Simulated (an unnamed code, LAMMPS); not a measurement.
Σ41 (001) twist, annealed from start 2, in Al (fcc). Cell 18.30 × 18.30 × 32.53 Å, Al638, 638 atoms. Prepared with Mendelev's EAM (Al_mm.eam.fs) run with LAMMPS: 40 ps at 600 K, cooling over 40 ps and minimisation with the cell free along the normal, at the potential's lattice parameter; then scaled to the PBE one. 

Basis: localised support functions (accuracy medium) on a full density matrix. k-points: zone centre alone; occupations: Fermi-Dirac, 0.10 eV; spin polarisation not allowed. No spin-orbit coupling.

Question: Give the bonding at the level PBE, support functions at accuracy medium on the grid of 420 eV run with the unnamed code.

Answer: 
- coordination (neighbours within 3.358 Å) = 0.3 % 8-fold, 2.7 % 9-fold, 4.4 % 10-fold, 17.4 % 11-fold, 75.2 % 12-fold
- Al-Al bonds, mean ± spread = 2.870 ± 0.080 Å
- pressure = -0.56 GPa
